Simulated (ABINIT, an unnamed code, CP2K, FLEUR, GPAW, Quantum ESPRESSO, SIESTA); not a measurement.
# One structure in several programs: SrGe₂Ru₂ (I4/mmm, 5 atoms in the cell)

Self-consistent single point.

```
Sr(GeRu)2
1.0
   -2.15241     2.15241     5.14697
    2.15241    -2.15241     5.14697
    2.15241     2.15241    -5.14697
Sr Ge Ru
1 2 2
Direct
  0.00000   0.00000   0.00000
  0.64218   0.64218   0.00000
  0.35782   0.35782   0.00000
  0.75000   0.25000   0.50000
  0.25000   0.75000   0.50000
```

All programs got the same cell, k-point mesh and kind of occupations (in the unnamed code's words: kpoints.mp_grid.grid = 6 6 6; scf.occupations.method = gaussian; scf.occupations.width = 0.0037 Ry); potentials, basis and cutoffs are each program's usual ones.

```
code                                                                                                                                 model  pressure (GPa)  largest force (eV/Å)  k-points           cutoff
----------------  ------------------------------------------------------------------------------------------------------------------------  --------------  --------------------  --------  ---------------
unnamed                                                                                                LDA (PW92), PAW files made with PBE           -4.27                 0.115        30          default
FLEUR                                                         LDA (Perdew-Zunger), all-electron FLAPW (FLEUR), scalar-relativistic valence               –                 0.084        30  Kmax 3.8 1/bohr
SIESTA            LDA PW92, numerical atomic orbitals TZP, PseudoDojo LDA standard norm-conserving potentials (rewritten from UPF to PSML)           -0.03                 0.133       132      grid 350 Ry
Quantum ESPRESSO                                                                       LDA (PZ), GBRV 1.5 ultrasoft (LDA) pseudopotentials           -4.23                 0.109        30            50 Ry
ABINIT                                                     LDA (PW92), norm-conserving pseudopotentials (PseudoDojo nc-sr-04 LDA standard)           -4.11                 0.101        30            44 Ha
GPAW                                                                         LDA (Perdew-Wang 92), GPAW PAW datasets LDA (gpaw-data 1.0.1)           -4.19                 0.141        30           600 eV
CP2K                                                  LDA (Pade form), GPW, DZVP-MOLOPT-SR-GTH basis, GTH-PADE potentials (GTH_POTENTIALS)           -7.17                 0.438       216      grid 500 Ry
```

A dash marks a value that a program does not give, or that is left out as unsure.

The spread over the programs that give each value: pressure within 7.14 GPa; largest force within 0.354 eV/Å.

The starting cell comes from a database of computed structures (which also holds hypothetical and non-ambient phases and stackings), without a prior relaxation at this level. Its lattice was rescaled by a random factor within 2.5 % of one. On the unnamed code's run: Spin polarisation is off. In the base run, with a pressure of about -4 GPa the cell is away from its equilibrium volume at this level.

Question: Why do the programs differ, and what cannot be compared?

Answer: Differences of this kind can come from the potentials, where these differ, and from what each basis and cutoff leave unconverged. The valence holds different numbers of electrons (unnamed code 70, FLEUR 66, SIESTA 70, Quantum ESPRESSO 70, ABINIT 70, GPAW 50, CP2K 50). The zero of total energies and Fermi levels follows the potentials and each program's conventions, so they are not compared here. SIESTA and CP2K use small atom-centred bases, whose incompleteness enters pressures, forces and empty levels differently from a plane-wave cutoff. FLEUR treats all electrons, but the usual bases taken here (sphere radii, linearisation, local orbitals, empty states) were not tested for convergence, so the values are no reference for the others. The unnamed code's pressure is given at a fixed set of plane waves, as the other plane-wave codes print theirs; with its correction for the finite basis it is -4.17 GPa. The unnamed code's smearing width was typed in Ry to four decimals, so it matches the others to a few per cent. The same LDA comes in different parametrisations, which differ slightly. The programs reduce the same mesh by symmetry to different extents, which changes the work and not the result. In the pressure, SIESTA (by 4.18) and CP2K (by 2.96) lie more than 1 GPa from the median of the plane-wave programs. In the force vectors, SIESTA (by 0.245) and CP2K (by 0.326) lie more than 0.08 eV/Å from the median of the plane-wave programs.

Left out of this page: Elk (not drawn, or without a comparable value).

Keys are those of the unnamed code.
